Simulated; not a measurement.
## BaS: energy against volume

BaS (rock salt, Fm-3m, 33.212 Å³/atom at rest, cube axes along x, y and z) under an equal strain ε along all three axes. PBE in a plane-wave DFT program (PAW, default set), 420 eV, 9×9×9 Γ-centred mesh, Fermi-Dirac smearing 0.05 eV; ions are relaxed within the symmetry of each cell.

Here V stands for volume and E for E less E0.

| volume (Å³/atom) | E less E0 (meV/atom) | pressure (GPa) |
|---|---|---|
| 30.312 | ? | ? |
| 31.259 | 16.60 | 2.89 |
| 31.740 | 9.15 | 2.08 |
| 32.226 | 3.98 | 1.34 |
| 32.717 | 0.97 | 0.64 |
| 33.212 | 0.00 | -0.01 |
| 33.713 | 0.98 | -0.61 |
| 34.219 | 3.81 | -1.17 |
| 34.730 | 8.39 | -1.69 |
| 35.245 | 14.63 | -2.18 |

Problem. Fit E against V with the third-order Birch-Murnaghan form, a cubic in V^(-2/3), and predict the withheld value at V = 30.312.

Solution. With u = V^(-2/3) - 0.0968, the rows have u = 0.0039743, 0.0029536, 0.0019482, 0.0009577, -0.0000161, -0.0009773, -0.0019243, -0.0028572, -0.0037746. Least squares gives E = 0.001 + 10.5·u + 1038554·u² + 2413993·u³. Residuals (row less fit): 0.002, -0.004, -0.001, 0.004, -0.001, 0.000, 0.001, -0.003, 0.002; standard error 0.003 (degrees of freedom: 5). Its minimum lies at u = -0.0000051, so V0 = (0.0967949)^(-3/2) = 33.21. There d²E/du² = 2077000, so B0 = (4/9) × 33.21^(-7/3) × 2077000 × 0.160218 = 41.7 GPa (the last factor turns the table's units into GPa). At the withheld row, u = 0.0060625, so E = 0.001 + 10.5 × 0.0060625 + 1038554 × 0.0060625² + 2413993 × 0.0060625³ = 38.773 meV/atom. The calculation gives 38.78 meV/atom, 0.007 meV/atom above the prediction (0.0 % of the range of E in the table). The row lies outside the fitted rows, so this is an extrapolation. The fitted rows scatter only by rounding.

Other structures, which can take over under pressure, weren't tried. Rows are the converged runs of the series near zero and its far end; series whose fitted rows scatter by over a few per cent of the range, as at a crossing or softening among them, aren't shown in this form.
